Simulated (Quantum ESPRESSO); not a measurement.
Output of a Quantum ESPRESSO run (abridged):

```
     Message from routine setup:
     using ibrav=0 with symmetry is DISCOURAGED, use correct ibrav instead
     G-vector sticks info
     --------------------
     sticks:   dense  smooth     PW     G-vecs:    dense   smooth      PW
     Sum        1201     955    301                27581    19795    3479

     bravais-lattice index     =            0
     lattice parameter (alat)  =       9.3524  a.u.
     unit-cell volume          =     578.4292 (a.u.)^3
     number of atoms/cell      =            2
     number of atomic types    =            2
     number of electrons       =        20.00
     number of Kohn-Sham states=           14
     kinetic-energy cutoff     =      40.0000  Ry
     charge density cutoff     =     200.0000  Ry
     scf convergence threshold =      1.0E-09
     mixing beta               =       0.7000
     number of iterations used =            8  plain     mixing
     Exchange-correlation= SLA  PW   PSX  PSC
                           (   1   4  10   8   0   0   0)

     crystal axes: (cart. coord. in units of alat)
               a(1) = (   0.000000   0.707107   0.707107 )
               a(2) = (   0.707107   0.000000   0.707107 )
               a(3) = (   0.707107   0.707107   0.000000 )

     reciprocal axes: (cart. coord. in units 2 pi/alat)
               b(1) = ( -0.707107  0.707107  0.707107 )
               b(2) = (  0.707107 -0.707107  0.707107 )
               b(3) = (  0.707107  0.707107 -0.707107 )

     ./sr_pbesol_v1.uspp.F.UPF
     Pseudo is Ultrasoft + core correction, Zval = 10.0
     Using radial grid of  883 points,  6 beta functions with:
     Q(r) pseudized with  6 coefficients,  rinner =    1.400   1.400   1.400
                                                       1.400   1.400

     ./mg_pbesol_v1.4.uspp.F.UPF
     Pseudo is Ultrasoft, Zval = 10.0
     Using radial grid of  821 points,  7 beta functions with:
     Q(r) pseudized with  8 coefficients,  rinner =    1.200   1.200   1.200
                                                       1.200   1.200

     atomic species   valence    mass     pseudopotential
     Sr               10.00    87.62000     Sr( 1.00)
     Mg               10.00    24.30500     Mg( 1.00)

     48 Sym. Ops., with inversion, found

   Cartesian axes

     site n.     atom                  positions (alat units)
         1        Sr     tau(   1) = (   0.7071068   0.7071068   0.7071068  )
         2        Mg     tau(   2) = (   0.0000000   0.0000000   0.0000000  )

   Crystallographic axes

     site n.     atom                  positions (cryst. coord.)
         1        Sr     tau(   1) = (  0.5000000  0.5000000  0.5000000  )
         2        Mg     tau(   2) = (  0.0000000  0.0000000  0.0000000  )

     number of k points=   146  Fermi-Dirac smearing, width (Ry)=  0.0073
                       cart. coord. in units 2pi/alat
        k(    1) = (   0.0321412   0.0321412   0.0321412), wk =   0.0030053
        k(    2) = (   0.0964237   0.0964237  -0.0321412), wk =   0.0090158
        k(    3) = (   0.1607061   0.1607061  -0.0964237), wk =   0.0090158
   [... 143 lines left out ...]

     Dense  grid:    27581 G-vectors     FFT dimensions: (  45,  45,  45)

     Smooth grid:    19795 G-vectors     FFT dimensions: (  40,  40,  40)

     Initial potential from superposition of free atoms

     starting charge      19.6690, renormalised to      20.0000

     negative rho (up, down):  6.386E-02 0.000E+00

     Self-consistent Calculation

     iteration #  1     ecut=    40.00 Ry     beta= 0.70
     Davidson diagonalization with overlap

---- Real-time Memory Report at c_bands before calling an iterative solver
           145 MiB given to the printing process from OS
           107 MiB allocation reported by mallinfo(arena+hblkhd)
------------------
     ethr =  1.00E-02,  avg # of iterations =  4.0

     Threshold (ethr) on eigenvalues was too large:
     Diagonalizing with lowered threshold

     Davidson diagonalization with overlap

---- Real-time Memory Report at c_bands before calling an iterative solver
           225 MiB given to the printing process from OS
           113 MiB allocation reported by mallinfo(arena+hblkhd)
------------------
     ethr =  4.77E-04,  avg # of iterations =  2.6

     negative rho (up, down):  6.337E-02 0.000E+00

     total energy              =    -195.12441243 Ry
     estimated scf accuracy    <       0.09547465 Ry

     iteration #  2     ecut=    40.00 Ry     beta= 0.70
     Davidson diagonalization with overlap

---- Real-time Memory Report at c_bands before calling an iterative solver
           232 MiB given to the printing process from OS
           120 MiB allocation reported by mallinfo(arena+hblkhd)
------------------
     ethr =  4.77E-04,  avg # of iterations =  2.0

     negative rho (up, down):  6.493E-02 0.000E+00

     total energy              =    -195.14297164 Ry
     estimated scf accuracy    <       0.00269499 Ry

     iteration #  3     ecut=    40.00 Ry     beta= 0.70
     Davidson diagonalization with overlap

---- Real-time Memory Report at c_bands before calling an iterative solver
           233 MiB given to the printing process from OS
           121 MiB allocation reported by mallinfo(arena+hblkhd)
------------------
     ethr =  1.35E-05,  avg # of iterations =  6.0

     negative rho (up, down):  6.544E-02 0.000E+00

     total energy              =    -195.14314736 Ry
     estimated scf accuracy    <       0.00015734 Ry

   [... 2 blocks of this kind left out ...]

     iteration #  6     ecut=    40.00 Ry     beta= 0.70
     Davidson diagonalization with overlap

---- Real-time Memory Report at c_bands before calling an iterative solver
           235 MiB given to the printing process from OS
           122 MiB allocation reported by mallinfo(arena+hblkhd)
------------------
     ethr =  1.01E-09,  avg # of iterations =  2.8

     negative rho (up, down):  6.525E-02 0.000E+00

     total energy              =    -195.14317103 Ry
     estimated scf accuracy    <          6.9E-09 Ry

     iteration #  7     ecut=    40.00 Ry     beta= 0.70
     Davidson diagonalization with overlap

---- Real-time Memory Report at c_bands before calling an iterative solver
           235 MiB given to the printing process from OS
           123 MiB allocation reported by mallinfo(arena+hblkhd)
------------------
     ethr =  3.43E-11,  avg # of iterations =  3.3

     negative rho (up, down):  6.525E-02 0.000E+00

     End of self-consistent calculation

          k = 0.0321 0.0321 0.0321 (  2451 PWs)   bands (ev):

   -71.7442 -38.7052 -38.7052 -38.7052 -32.0436 -14.0340 -14.0332 -14.0332
    -0.1947   6.0776   6.1562   6.1562   6.7689   6.7689

     occupation numbers
     1.0000   1.0000   1.0000   1.0000   1.0000   1.0000   1.0000   1.0000
     1.0000   0.0000   0.0000   0.0000   0.0000   0.0000

          k = 0.0964 0.0964-0.0321 (  2488 PWs)   bands (ev):

   -71.7442 -38.7052 -38.7052 -38.7052 -32.0435 -14.0386 -14.0345 -14.0335
    -0.0787   5.7656   6.0039   6.2013   6.4343   6.7433

     occupation numbers
     1.0000   1.0000   1.0000   1.0000   1.0000   1.0000   1.0000   1.0000
     1.0000   0.0000   0.0000   0.0000   0.0000   0.0000

   [... 144 blocks of this kind left out ...]

     the Fermi energy is     4.2100 ev

!    total energy              =    -195.14317103 Ry
     estimated scf accuracy    <          5.5E-11 Ry
     smearing contrib. (-TS)   =      -0.00454358 Ry
     internal energy E=F+TS    =    -195.13862745 Ry

     The total energy is F=E-TS. E is the sum of the following terms:
     one-electron contribution =    -145.38147099 Ry
     hartree contribution      =      70.57684297 Ry
     xc contribution           =     -34.52592775 Ry
     ewald contribution        =     -85.80807168 Ry

     convergence has been achieved in   7 iterations

     negative rho (up, down):  6.525E-02 0.000E+00

     Forces acting on atoms (cartesian axes, Ry/au):

     atom    1 type  1   force =     0.00000000    0.00000000    0.00000000
     atom    2 type  2   force =     0.00000000    0.00000000    0.00000000

     Total force =     0.000000     Total SCF correction =     0.000000

     negative rho (up, down):  6.525E-02 0.000E+00
          total   stress  (Ry/bohr**3)                   (kbar)     P=       -5.37
  -0.00003652  -0.00000000  -0.00000000           -5.37       -0.00       -0.00
  -0.00000000  -0.00003652  -0.00000000           -0.00       -5.37       -0.00
  -0.00000000  -0.00000000  -0.00003652           -0.00       -0.00       -5.37

   JOB DONE.
```

Problem. What input produced this log?

Solution. Other spellings and defaults could give the same log, and not every line can be read from it. The input that was run (DFT, PBEsol, plane waves, GBRV 1.5 ultrasoft (PBESOL) pseudopotentials):

```fortran
&CONTROL
 calculation = 'scf',
 prefix = 'srmg',
 outdir = './work',
 pseudo_dir = './',
 verbosity = 'high',
 tprnfor = .true.,
 tstress = .true.,
/
&SYSTEM
 ibrav = 0,
 celldm(1) = 9.35237095,
 nat = 2,
 ntyp = 2,
 ecutwfc = 40,
 ecutrho = 200,
 occupations = 'smearing',
 smearing = 'fd',
 degauss = 0.0073499,
/
&ELECTRONS
 conv_thr = 1.0d-9,
/
ATOMIC_SPECIES
Sr    87.6200  sr_pbesol_v1.uspp.F.UPF
Mg    24.3050  mg_pbesol_v1.4.uspp.F.UPF
ATOMIC_POSITIONS {crystal}
Sr    0.50000000    0.50000000    0.50000000
Mg    0.00000000    0.00000000    0.00000000
K_POINTS {automatic}
11 11 11  1 1 1
CELL_PARAMETERS {alat}
   0.00000000     0.70710678     0.70710678
   0.70710678     0.00000000     0.70710678
   0.70710678     0.70710678     0.00000000
```

The starting cell comes from a database of computed structures (which also holds hypothetical and non-ambient phases and stackings), without a prior relaxation at this level.
